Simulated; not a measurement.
Defect: interstitial C in monoclinic HfO2, neutral cell. The step: a concerted move, in which C travels most; the atom moves 3.01 Å along (-0.18, 0.50, 0.19) of the unit cell; the moving atom starts with neighbours O at 1.35 Å and ends with O at 1.35 Å. A PBE band (plane-wave PAW, the Γ point alone, 96 host sites, 112 SCF runs with any check of the saddle's order, static, no finite-size correction) gives a forward barrier of 1.57 eV. All runs are without spin polarisation, so a triplet state of the C interstitial was not tried. The saddle point's order was not checked. The charge state is imposed; whether it is stable for some Fermi level was not computed. Sites that were not tried may lie lower.

Single points at the band's start and saddle point can refine it. Rough cost of one point, in units of the band's mean SCF on the same machine:

```
Level                                             Cost of one point
------------------------------------------------  -----------------
PBE, a 2×2×2 k-point mesh shifted by half a step            about 9
r2SCAN at 500 eV, the Γ point alone                         about 2
```

**Question.** Which of these move the barrier by more than 0.1 eV, and how far does each move it?

**Answer.** Not one does. PBE, a 2×2×2 k-point mesh shifted by half a step: -0.01 eV; r2SCAN at 500 eV, the Γ point alone: +0.01 eV. Each functional is compared with PBE at the same k-points.

The program is a quantum-chemistry and plane-wave code.
